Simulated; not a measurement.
# Band gap of ZnInNO (model structure, started from the AlSiCN type, P3m1, No. 156, 4 atoms in the cell) at several levels of theory

No measured value is used here.

```tsv
level (code)	value (eV)
LDA	0.00
PBE	0.00
PBE+SOC	0.01 (direct)
PBEsol	0.00
PBEsol+SOC	0.01 (direct)
r²SCAN	0.28
r²SCAN+SOC	0.28 (direct)
HSE06	1.08
```

Computed values are for a static lattice. Levels without +SOC have no spin–orbit coupling; where heavier elements are present it shifts gaps, mostly down, and can invert bands. A gap of zero means that the bands touch or overlap; how far they overlap is not shown.  r²SCAN, r²SCAN+SOC, HSE06: the gap is read on the k mesh or supercell of the run alone and can be too large. HSE06: PBE has no gap here, and a hybrid on a coarse mesh can open a false one. Values are at the PBEsol cell. Cutoffs and k meshes differ between the levels. The program's density-functional and Hartree–Fock values are scalar-relativistic unless marked +SOC, with PAW data made under PBE.

A model structure was made by putting elements into a prototype or built by hand; it is no filed structure, need not be a known phase, and can be a saddle point held by its symmetry.

The program is a first-principles code.
